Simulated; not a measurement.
# NiS (R3m, No. 160)

All values below come from HSE06 (PAW).

Run with plane-wave cutoff 460 eV, 10×10×10 k mesh, Fermi–Dirac smearing 0.05 eV, spin-polarised with parallel moments, scalar-relativistic PAW data made under PBE.

Cell (relaxed at this level):

```cif
data_Ni3S3
_chemical_formula_sum 'Ni3 S3'
_space_group_name_H-M_alt 'P 1'
_space_group_IT_number 1
_cell_length_a 5.69430
_cell_length_b 5.69430
_cell_length_c 5.69430
_cell_angle_alpha 116.862
_cell_angle_beta 116.862
_cell_angle_gamma 116.862
loop_
_space_group_symop_operation_xyz
  'x, y, z'
loop_
_atom_site_label
_atom_site_type_symbol
_atom_site_fract_x
_atom_site_fract_y
_atom_site_fract_z
_atom_site_occupancy
Ni1 Ni 0.99038 0.99038 0.73350 1
Ni2 Ni 0.99038 0.73350 0.99038 1
Ni3 Ni 0.73350 0.99038 0.99038 1
S1 S 0.28073 0.28073 0.61107 1
S2 S 0.28073 0.61107 0.28073 1
S3 S 0.61107 0.28073 0.28073 1
```
The run started spin-polarised and ended ferromagnetic, with sphere moments of 0.35 μB on each Ni and 0.05 μB on each S.

```json
{
 "band_gap": "zero (no gap)"
}
```

Note: the magnetic order was assumed, not searched for or taken from measurement; the run ended in a low-moment state that need not be the lowest.

The program is a quantum-chemistry and plane-wave code.
